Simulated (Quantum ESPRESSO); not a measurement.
Quantum ESPRESSO 7.5, DFT, PBE, plane waves, PseudoDojo 0.5 standard norm-conserving PBE (local tails restored to the Coulomb form): Al(100) slab of 4 layers, 1x1, atoms displaced, unrelaxed, 4 atoms. Basis and mesh were picked for this test and aren't claimed converged.

| Quantity | Value |
|---|---|
| cell | 2.86, 2.86, 30.07 Å; 90, 90, 90° |
| distance to the nearest atom | 2.75 to 2.78 Å |
| task | scf |
| k mesh | 10×10×1 |
| ecutwfc | 40 Ry |
| ecutrho | 160 Ry |
| occupations | smearing |
| smearing | mv |
| degauss | 0.02 Ry |
| conv_thr | 4e-09 Ry |
| tprnfor | true |
| tstress | false |
| k-point pools (-nk) | 8 |
| diagonalization | david (default) |
| k-points computed | 52 |
| bands | 10 |
| electrons | 12 |
| G-vectors of the density | 56865 |
| FFT grid | 24×24×240 |

Settings of this run: mixing_mode = TF, mixing_beta = 0.4, mixing_ndim = 8; 8 ranks.

```
SCF iteration  band solver's avg # of iterations (first pass)  estimated scf accuracy (Ry)
-------------  ----------------------------------------------  ---------------------------
1                                                         3.2                   0.22585304
2                                                         1.5                   0.12120395
3                                                         1.6                   0.01049720
4                                                         5.9                   0.00926186
5                                                         1.6                   0.00758832
6                                                         1.2                   0.00941875
7                                                         1.2                   0.00305877
8                                                         1.2                   0.00202888
9                                                         3.5                   0.00231985
10                                                        1.6                   0.00111045
11                                                        1.7                   0.00179370
12                                                        3.0                   0.00080703
13                                                        3.4                   0.00249009
14                                                        2.1                   0.00075196
15                                                        2.0                   0.00073789
16                                                        1.9                   0.00031209
17                                                        2.5                   0.00027258
18                                                        3.3                   0.00018151
19                                                        2.7                   0.00013367
20                                                        4.2                   0.00005727
21                                                        2.1                   0.00003305
22                                                        3.5                   0.00001312
23                                                        3.7                   0.00000395
24                                                        3.3                   0.00000120
25                                                        3.2                   0.00000078
26                                                        3.2                   0.00000062
27                                                        2.8                   0.00000006
28                                                        2.7                   0.00000005
29                                                        3.0                   0.00000002
30                                                        2.1                   0.00000002
31                                                        3.0                   0.00000001
32                                                        1.4                      6.2E-09
33                                                        2.3                   0.00000001
34                                                        1.4                      4.3E-09
35                                                        2.2                      5.0E-09
36                                                        1.4                      2.2E-09
```

It converged after 36 SCF iterations.

Question: Which change of one setting makes this cycle converge in far fewer steps?

Answer: One answer among several that fit: mixing_mode = plain (12 SCF iterations), all else kept. The other changes of this size gave: mixing_mode = local-TF (19); mixing_beta = 1 (23); mixing_beta = 0.7 (26); mixing_beta = 0.2 (62); mixing_beta = 0.1 (76). The first change moves the result by: energy equal as printed, forces (largest component) 0.037 meV/Å. Counts are of single runs.
